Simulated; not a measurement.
## Rh: response to strain

Consider Rh in the fcc (Cu type) structure (space group Fm-3m, No. 225; a = 3.832 Å; relaxed with 0.1 eV smearing). Axes: x, y, z lie along the cube axes.

Strains are applied to the cell and any free atomic positions relax; under biaxial strain the out-of-plane vector relaxes too.

Calculations: PBE (plane waves to 420 eV, PAW, no spin-orbit coupling).

Notes on the quantities. energy relative to the base: free energy F.

```tsv
biaxial strain, plane normal [111], relaxed out of plane (%)	energy relative to the base (meV/atom)
0	0.0
0.42	?
0.83	3.3
1.25	7.3
1.67	12.8
2.08	19.5
2.5	27.7
```

Fit ΔE = Aε² + Bε³ (ε in %) to the rows shown and predict the withheld row.

Least squares on the printed values gives A = 4.91 and B = -0.19 meV/atom (largest residual 0.0 meV/atom); this predicts 0.9 meV/atom, and the run gives 0.9 meV/atom, in agreement.

Stability against distortions was not tested. The final runs are not spin-polarised. Rh lies near a magnetic instability that expansion can trigger; it was not tested.

The program is a first-principles code.
